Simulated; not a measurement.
# How the formation enthalpy of HfSi (model structure, started from the NbAs type, I4₁md, No. 109, 4 atoms in the cell) moves with the method

No measured value is used here.

```csv
level (code),value (eV/atom)
PBE,-0.252
PBEsol,-0.288
PBE-D3(BJ),-0.284
```

Density-functional levels without +SOC have no spin–orbit coupling, which shifts binding energies of heavy elements. Each level is taken at its own relaxed cell. The program's density-functional and Hartree–Fock values are scalar-relativistic unless marked +SOC, with PAW data made under PBE.

A model structure was made by putting elements into a prototype or built by hand; it is no filed structure, need not be a known phase, and can be a saddle point held by its symmetry.

The program is a quantum-chemistry and plane-wave code.
